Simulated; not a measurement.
Base system: Sn in the diamond structure (space group Fd-3m, No. 227).

```xyz
2
Lattice="0.0000 3.3279 3.3279 3.3279 0.0000 3.3279 3.3279 3.3279 0.0000" Properties=species:S:1:pos:R:3 pbc="T T T"
Sn     3.3279     3.3279     3.3279
Sn     4.9918     4.9918     4.9918
```

The values are results of PBE, scalar-relativistic without spin-orbit coupling, earlier PAW set, not measurements.

Base values:

The lattice parameter a is 6.656 Å.

Perturbation: full substitution Sn → Ni, then cell and atoms are relaxed.

Tabulated Pauling electronegativity and covalent radius: Sn 1.96, 1.39 Å; Ni 1.91, 1.24 Å.

### Question
How does this affect the lattice parameter a?

### Answer
The lattice parameter a decreases by 1.5554 Å to 5.100 Å.

Other magnetic orders, which the real material may have, were not ruled out. Whether these cells are dynamically stable was not tested. As relaxed here, Ni is a hypothetical phase, not in the database extracts checked.
